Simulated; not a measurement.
Start of a relaxation of (ZnS)7/(CdS)3 wurtzite (10-10) superlattice on ZnS (ZnS held in this type, which need not be the stable form):

```xyz
40
Lattice="3.8452 0.0000 0.0000 0.0000 6.3057 0.0000 0.0000 0.0000 34.8557" Properties=species:S:1:pos:R:3 pbc="T T T"
Zn     0.0000     0.0000     0.0000
S      0.0000     2.3709     0.0000
Zn     1.9226     3.1528     1.1100
S      1.9226     5.5238     1.1100
Zn     1.9226     0.0000     3.3299
S      1.9226     2.3709     3.3299
Zn     0.0000     3.1528     4.4398
S      0.0000     5.5238     4.4398
Zn     0.0000     0.0000     6.6598
S      0.0000     2.3709     6.6598
Zn     1.9226     3.1528     7.7697
S      1.9226     5.5238     7.7697
Zn     1.9226     0.0000     9.9897
S      1.9226     2.3709     9.9897
Zn     0.0000     3.1528    11.0996
S      0.0000     5.5238    11.0996
Zn     0.0000     0.0000    13.3195
S      0.0000     2.3709    13.3195
Zn     1.9226     3.1528    14.4295
S      1.9226     5.5238    14.4295
Zn     1.9226     0.0000    16.6494
S      1.9226     2.3709    16.6494
Zn     0.0000     3.1528    17.7594
S      0.0000     5.5238    17.7594
Zn     0.0000     0.0000    19.9793
S      0.0000     2.3709    19.9793
Zn     1.9226     3.1528    21.0893
S      1.9226     5.5238    21.0893
Cd     1.9226     0.0000    23.4822
S      1.9226     2.3709    23.4822
Cd     0.0000     3.1528    24.7651
S      0.0000     5.5238    24.7651
Cd     0.0000     0.0000    27.3310
S      0.0000     2.3709    27.3310
Cd     1.9226     3.1528    28.6140
S      1.9226     5.5238    28.6140
Cd     1.9226     0.0000    31.1798
S      1.9226     2.3709    31.1798
Cd     0.0000     3.1528    32.4628
S      0.0000     5.5238    32.4628
```

Calculation: PBE (plane waves to 420 eV, PAW). No spin–orbit coupling. Its k-point mesh 6×4×1, Fermi–Dirac width 0.01 eV.

Held fixed: cell quantities a, b, angles; free forces relaxed under 0.02 eV/Å.

**Question.** What does it relax into, and how much energy is released?

**Answer.** The energy falls by 1.029 eV, and the end has space group Pmn2_1, which the start had and the run cannot lower.

```xyz
40
Lattice="3.8452 0.0000 0.0000 0.0000 6.3057 0.0000 0.0000 0.0000 35.1581" Properties=species:S:1:pos:R:3 pbc="T T T"
Zn     0.0000    -0.0019     0.0979
S      0.0000     2.3444     0.1124
Zn     1.9226     3.1434     1.2112
S      1.9226     5.4988     1.1967
Zn     1.9226    -0.0177     3.4176
S      1.9226     2.3444     3.4277
Zn     0.0000     3.1361     4.5358
S      0.0000     5.4974     4.5299
Zn     0.0000    -0.0183     6.7504
S      0.0000     2.3431     6.7545
Zn     1.9226     3.1346     7.8635
S      1.9226     5.4958     7.8603
Zn     1.9226    -0.0187    10.0800
S      1.9226     2.3426    10.0827
Zn     0.0000     3.1342    11.1922
S      0.0000     5.4955    11.1895
Zn     0.0000    -0.0183    13.4087
S      0.0000     2.3430    13.4119
Zn     1.9226     3.1346    14.5219
S      1.9226     5.4959    14.5177
Zn     1.9226    -0.0168    16.7364
S      1.9226     2.3446    16.7423
Zn     0.0000     3.1351    17.8547
S      0.0000     5.4973    17.8445
Zn     0.0000    -0.0095    20.0610
S      0.0000     2.3459    20.0755
Zn     1.9226     3.1509    21.1743
S      1.9226     5.4972    21.1599
Cd     1.9226    -0.0339    23.5835
S      1.9226     2.4824    23.4210
Cd     0.0000     3.1321    24.9220
S      0.0000     5.6465    25.0946
Cd     0.0000    -0.0159    27.5479
S      0.0000     2.4969    27.3786
Cd     1.9226     3.1369    28.8824
S      1.9226     5.6497    29.0516
Cd     1.9226    -0.0207    31.5083
S      1.9226     2.4937    31.3356
Cd     0.0000     3.1189    32.8468
S      0.0000     5.6353    33.0093
```
